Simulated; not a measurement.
Base system: Ga₂S₃ (space group P-3m1, No. 164; a = 3.537 Å, c = 9.226 Å). Axes: x lies along a and z along c of the hexagonal cell.

Computed with DFT with r2SCAN, PAW potentials and a 500 eV plane-wave cutoff, spin-orbit coupling and any dispersion correction left out. The relaxed structure is layered, with a van der Waals gap along z, so its response along z is less certain than that in the plane.

One thing is altered: every lattice vector is shortened by 0.92 %, atoms relaxed at fixed cell.

Stress of the strained cell less that of the base (GPa, compression positive):
```
   2.00    0.00    0.00
   0.00    2.00    0.00
   0.00    0.00    0.30
```

Task: Which secant stiffness values (nonlinear terms included at this strain) does this give?

Result: With ΔP the mean of the three diagonal stresses (compression positive), B = −ΔP/(ΔV/V₀) with ΔV/V₀ = -0.0273: B (at held cell shape, above the free-shape value) ≈ 52 GPa.

No symmetry-breaking start was tried, so stability is untested. Ga2S3 in this structure type is a model phase that may not exist.
